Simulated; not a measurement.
Starting structure for Br on the 1x1 (110) surface of bcc Ta, one in a 2x2 cell, started at the site 'bridge Ta-Ta (span 3.3 Å)'.

```xyz
17
Lattice="5.7487 0.0000 0.0000 -1.9162 5.4200 0.0000 0.0000 0.0000 26.5000" Properties=species:S:1:pos:R:3 pbc="T T T"
Ta     0.9581     1.3550     9.8356
Ta     0.0000     4.0650     9.8356
Ta     3.8325     1.3550     9.8356
Ta     2.8744     4.0650     9.8356
Ta     0.0000     0.0000    12.0695
Ta    -0.9581     2.7100    12.0695
Ta     2.8744     0.0000    12.0695
Ta     1.9162     2.7100    12.0695
Ta     0.9581     1.3550    14.4305
Ta     0.0000     4.0650    14.4305
Ta     3.8325     1.3550    14.4305
Ta     2.8744     4.0650    14.4305
Ta     0.0000     0.0000    16.6644
Ta    -0.9581     2.7100    16.6644
Ta     2.8744     0.0000    16.6644
Ta     1.9162     2.7100    16.6644
Br     0.9581     1.3550    19.1444
```

Computed with PBE (plane waves to 420 eV, PAW).

Slab: 17 atoms, 6.8 Å thick at the start under the adsorbate (thin: gaps and levels are the slab's own); k 5x5x1, smearing 0.1 eV, dipole-corrected; 8 atoms held, the rest relaxed; start symmetry kept, larger cells not searched; no spin, no spin-orbit, no U, no dispersion correction. Held atoms (counted from 1): 1, 2, 3, 4, 5, 6, 7, 8.

Task: Which atoms move most when this structure relaxes, how far, and what energy is gained?

Result: the energy falls by 0.58 eV. At the end it is bonded to 4 Ta. In PBE it is, or lies within 0.03 eV of, the lowest of the starts that converged. Moves over a fifth of the largest (Å, atoms counted from 1):

```json
[
 {"atom": "Br17", "Δx": "0.00", "Δy": "0.00", "Δz": "-0.44"},
 {"atom": "Ta13", "Δx": "-0.08", "Δy": "-0.11", "Δz": "0.05"},
 {"atom": "Ta16", "Δx": "0.08", "Δy": "0.11", "Δz": "0.05"}
]
```

Path of the relaxation:

```csv
step,E − E_final (eV),largest force component (eV/Å)
1,0.576,1.601
2,0.155,1.052
3,0.014,0.172
4,0.004,0.088
5,0.000,0.018
```
